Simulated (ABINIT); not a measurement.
A self-consistent single point of BeCo (Pm-3m, 2 atoms in the cell) with ABINIT

Computed with PBEsol, norm-conserving pseudopotentials (PseudoDojo nc-sr-04 PBEsol standard) (plane waves; ABINIT 10.0.3).

The input file:

```
# BeCo, PseudoDojo nc-sr-04 PBEsol standard
pp_dirpath "./"
pseudos "Be.upf, Co.upf"
acell 4.8599031610 4.8599031610 4.8599031610
rprim
         1.0000000000    0.0000000000    0.0000000000
         0.0000000000    1.0000000000    0.0000000000
         0.0000000000    0.0000000000    1.0000000000
natom 2
ntypat 2
znucl 4 27
typat 1 2
xcart
         0.0000000000    0.0000000000    0.0000000000
         1.2858750000    1.2858750000    1.2858750000
      Angstrom
ecut 1306 eV
nsppol 2
spinat
      0 0 0
      0 0 3
occopt 3
tsmear 0.1 eV
nband 17
kptopt 1
ngkpt 9 9 9
nshiftk 1
shiftk 0 0 0
nstep 50
tolvrs 1.0e-12
prtwf 0
prtden 0
prtvol 1
enunit 2
```

Output (repeated stretches shortened):

```
 Symmetries : space group Pm -3 m (#221); Bravais cP (primitive cubic)

 -outvars: echo values of preprocessed input variables --------
            acell      4.8599031610E+00  4.8599031610E+00  4.8599031610E+00 Bohr
             ecut      4.79946190E+01 Hartree
           enunit           2
              ixc     -116133
         kptrlatt        9    0    0      0    9    0      0    0    9
          kptrlen      4.37391284E+01
            natom           2
            nband          17
            ngfft          32      32      32
             nkpt          35
           nspden           2
           nsppol           2
            nstep          50
             nsym          48
           ntypat           2
           occopt           3
          spgroup         221
           spinat      0.0000000000E+00  0.0000000000E+00  0.0000000000E+00
                       0.0000000000E+00  0.0000000000E+00  3.0000000000E+00
           tolvrs      1.00000000E-12
           tsmear      3.67493254E-03 Hartree
            typat      1  2
             xred      2.1861190636E-09  2.1861190636E-09  2.1861190636E-09
                       5.0000000219E-01  5.0000000219E-01  5.0000000219E-01
            znucl        4.00000   27.00000

== DATASET  1 ==================================================================

 Real(R)+Recip(G) space primitive vectors, cartesian coordinates (Bohr,Bohr^-1):
 R(1)=  4.8599032  0.0000000  0.0000000  G(1)=  0.2057654  0.0000000  0.0000000
 R(2)=  0.0000000  4.8599032  0.0000000  G(2)=  0.0000000  0.2057654  0.0000000
 R(3)=  0.0000000  0.0000000  4.8599032  G(3)=  0.0000000  0.0000000  0.2057654
 Unit cell volume ucvol=  1.1478439E+02 bohr^3
 Angles (23,13,12)=  9.00000000E+01  9.00000000E+01  9.00000000E+01 degrees

 getcut: wavevector=  0.0000  0.0000  0.0000  ngfft=  32  32  32
         ecut(hartree)=     47.995   => boxcut(ratio)=   2.11135

12 -116133 1 -1 1358                          pspcod,pspxc,lmax,lloc,mmax
     nproj     2     2     0

12 -116133 2 -1 1388                          pspcod,pspxc,lmax,lloc,mmax
     nproj     2     2     2

   4.75777388E+02                                ecore*ucvol(ha*bohr**3)

_setup2: Arith. and geom. avg. npw (full set) are    1823.540    1823.527

--- !BeginCycle
solver: {iscf: 7, nstep: 50, nline: 4, wfoptalg: 0, }
tolerances: {tolvrs: 1.00E-12, }
...

     iter   Etot(hartree)     deltaE(h) residm    vres2    magn
 ETOT  1  -166.58053481273    -1.67E+02 3.52E-01 1.62E+02 1.258
 ETOT  2  -166.50376670810     7.68E-02 9.22E-03 1.63E+03 0.547
 ETOT  3  -166.73392131459    -2.30E-01 4.39E-03 4.56E+00 0.718
 ETOT  4  -166.73445690851    -5.36E-04 1.83E-03 4.85E+00 0.639
 ETOT  5  -166.73550654199    -1.05E-03 6.72E-04 1.77E-01 0.582
 ETOT  6  -166.73588535031    -3.79E-04 3.32E-04 5.47E-02 0.489
   [... 5 lines left out ...]
 ETOT 12  -166.73609521241    -2.13E-10 2.47E-05 5.79E-09 0.325
 ETOT 13  -166.73609521245    -3.42E-11 1.36E-05 8.79E-10 0.325
 ETOT 14  -166.73609521245    -3.98E-13 1.01E-05 5.94E-11 0.325
 ETOT 15  -166.73609521245     3.89E-12 7.10E-06 4.81E-12 0.325
 ETOT 16  -166.73609521245    -2.81E-12 4.12E-06 1.21E-13 0.325

 At SCF step   16       vres2   =  1.21E-13 < tolvrs=  1.00E-12 =>converged.

 Cartesian components of stress tensor (hartree/bohr^3)
  sigma(1 1)=  3.22504506E-05  sigma(3 2)=  0.00000000E+00
  sigma(2 2)=  3.22504506E-05  sigma(3 1)=  0.00000000E+00
  sigma(3 3)=  3.22504506E-05  sigma(2 1)=  0.00000000E+00

 Integrated electronic and magnetization densities in atomic spheres:
 Radius=ratsph(iatom), smearing ratsm=  0.0000. Diff(up-dn)=approximate z local magnetic moment.
 Atom    Radius    up_density   dn_density  Total(up+dn)  Diff(up-dn)
    1   2.00000     1.677442     1.691126      3.368568    -0.013685
    2   2.00000     7.864897     7.524587     15.389484     0.340311
  Sum:              9.542339     9.215713     18.758052     0.326626
 Total magnetization (from the atomic spheres):             0.326626
 Total magnetization (exact up - dn):                       0.325283

 ----iterations are completed or convergence reached----

 reduced coordinates (array xred) for    2 atoms
       0.000000002186      0.000000002186      0.000000002186
       0.500000002186      0.500000002186      0.500000002186
 cartesian forces (eV/Angstrom) at end:
    1     -0.00000000000000    -0.00000000000000    -0.00000000000000
    2     -0.00000000000000    -0.00000000000000    -0.00000000000000
 frms,max,avg= 0.0000000E+00 0.0000000E+00   0.000E+00  0.000E+00  0.000E+00 e/A
 length scales=  4.859903161000  4.859903161000  4.859903161000 bohr
              =  2.571749988756  2.571749988756  2.571749988756 angstroms
 Fermi (or HOMO) energy (hartree) =   0.37684   Average Vxc (hartree)=  -0.49832
 Magnetization (Bohr magneton)=  3.25282711E-01
 Total spin up =  1.06626414E+01   Total spin down =  1.03373586E+01
 Eigenvalues (hartree) for nkpt=  35  k points, SPIN UP:
 kpt#   1, nband= 17, wtk=  0.00137, kpt=  0.0000  0.0000  0.0000 (reduced coord)
  -3.21200   -3.09249   -1.74641   -1.74641   -1.74641    0.01818    0.26889    0.26889
   0.36938    0.36938    0.36938    0.66468    0.66468    0.66468    0.94614    0.94614
   1.20967
      occupation numbers for kpt#   1
   1.00000    1.00000    1.00000    1.00000    1.00000    1.00000    1.00000    1.00000
   0.88393    0.88393    0.88393    0.00000    0.00000    0.00000    0.00000    0.00000
   0.00000
 prteigrs : prtvol=0 or 1, do not print more k-points.

 Eigenvalues (hartree) for nkpt=  35  k points, SPIN DOWN:
 kpt#   1, nband= 17, wtk=  0.00137, kpt=  0.0000  0.0000  0.0000 (reduced coord)
  -3.21236   -3.08034   -1.73356   -1.73356   -1.73356    0.01850    0.27696    0.27696
   0.38430    0.38430    0.38430    0.66447    0.66447    0.66447    0.94797    0.94797
   1.21063
      occupation numbers for kpt#   1
   1.00000    1.00000    1.00000    1.00000    1.00000    1.00000    1.00000    1.00000
   0.11619    0.11619    0.11619    0.00000    0.00000    0.00000    0.00000    0.00000
   0.00000
 prteigrs : prtvol=0 or 1, do not print more k-points.

 Fermi (or HOMO) energy (eV) =  10.25436   Average Vxc (eV)= -13.56007
 Eigenvalues (   eV  ) for nkpt=  35  k points, SPIN UP:
 kpt#   1, nband= 17, wtk=  0.00137, kpt=  0.0000  0.0000  0.0000 (reduced coord)
 -87.40297  -84.15088  -47.52235  -47.52235  -47.52235    0.49460    7.31676    7.31676
  10.05134   10.05134   10.05134   18.08673   18.08673   18.08673   25.74580   25.74580
  32.91680
 prteigrs : prtvol=0 or 1, do not print more k-points.

 Eigenvalues (   eV  ) for nkpt=  35  k points, SPIN DOWN:
 kpt#   1, nband= 17, wtk=  0.00137, kpt=  0.0000  0.0000  0.0000 (reduced coord)
 -87.41278  -83.82023  -47.17246  -47.17246  -47.17246    0.50352    7.53639    7.53639
  10.45726   10.45726   10.45726   18.08106   18.08106   18.08106   25.79567   25.79567
  32.94301
 prteigrs : prtvol=0 or 1, do not print more k-points.

--- !EnergyTerms
comment             : Components of total free energy in Hartree
kinetic             :  7.64175297513609E+01
hartree             :  4.45960469595555E+01
xc                  : -3.02461567077758E+01
Ewald energy        : -1.00252925920945E+02
psp_core            :  4.14496579372163E+00
local_psp           : -1.32306410681378E+02
non_local_psp       : -2.90868010026095E+01
internal            : -1.66733751808071E+02
'-kT*entropy'       : -2.34340437725263E-03
total_energy        : -1.66736095212448E+02
total_energy_eV     : -4.53711989014344E+03
band_energy         : -1.98997425378106E+01
...

-Cartesian components of stress tensor (GPa)         [Pressure= -9.4884E-01 GPa]
- sigma(1 1)=  9.48840855E-01  sigma(3 2)=  0.00000000E+00
- sigma(2 2)=  9.48840855E-01  sigma(3 1)=  0.00000000E+00
- sigma(3 3)=  9.48840855E-01  sigma(2 1)=  0.00000000E+00

 Calculation completed.
```

The run converged in 16 iterations.

The starting cell comes from a database of computed structures (which also holds hypothetical and non-ambient phases and stackings), without a prior relaxation at this level. The moments shrank to a small part of their start, a low-spin state that need not be the lowest.

Cost on one core of a shared machine: roughly 40 s.
